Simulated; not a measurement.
Abridged output:

```
Pseudopotential: Zr, paw, valence charge 12
Pseudopotential: Nb, paw, valence charge 13
Crystal: 4 atoms, lattice volume = 78.528 Å³
Basis set: ecut = 500 eV, 2015 PW (Γ), exchange–correlation on 96×144×180 points (64 copies of the dense FFT grid, shifted against one another)
Bands: 30, of which v1, the nominal top of the filled ones, is band 25 counted from 1 (24 counted from 0)
Symmetry: 4 space group operations
k-points: 396 of 1280
Functional: x = r2scan, c = r2scan; τ floored in thin density (d = 2e-4 eV/Å³)
SCF iter   1: F=—  HF=-17516.860673 eV  |F-HF|=—  |Δ(HF+E_count)|=         —  Δρ=1.02e-2  dr2=1.69e-1  dr2_τ=3.35e-2  ethr=1.77e-3  ⟨swp⟩=4.2  Hψ=42292  notcnv=0
SCF iter   2: F=—  HF=-17516.931079 eV  |F-HF|=—  |Δ(HF+E_count)|=   7.04e-2  Δρ=5.67e-3  dr2=3.45e-2  dr2_τ=2.01e-3  ethr=3.37e-4  ⟨swp⟩=3.0  Hψ=25277  notcnv=0  defer=1
SCF 1 converged in 9 iterations: F = -17516.931233 eV  dr2 = 4.07e-11
SCF converged after 9 iterations
Free energy (F): -17516.931233 eV
Internal energy: -17516.886856 eV  (E = F + TS)
E sigma→0 (E₀):  -17516.909045 eV
Entropy (-TS):   -0.044377 eV (-11.094 meV/atom)
Fermi energy:    16.433026 eV
--- Forces (eV/Å), atoms counted from 1 ---
  atom   1  Zr     0.00058785    -0.00000000     0.00703783
  atom   2  Nb     0.05746110     0.00000000    -0.00366765
  atom   3  Nb    -0.05746110    -0.00000000     0.00366765
  atom   4  Zr    -0.00058785     0.00000000    -0.00703783
--- Stress (GPa, compression-positive) ---
        5.073689      -0.000000       0.025032
       -0.000000       4.843846       0.000000
        0.025032       0.000000       5.015243
  P = ⅓ Tr σ = 4.9776 GPa (49.776 kbar)
```

What was computed, and what are the main results?

ZrNb, 4 atoms in the cell, with r2SCAN, scalar-relativistic without spin-orbit coupling. The last SCF converged to F = -17516.931233 eV, or -4379.2328 eV per atom, at a pressure of 4.98 GPa. The total energy compares only with runs of the same code, potentials and settings.

Single points use the geometry relaxed with PBEsol. Stability against distortions was not tested. All final runs are without spin polarisation. The cell was made from Nb by this change: x(Zr) = 0.5, 4 atoms, P2_1/m.
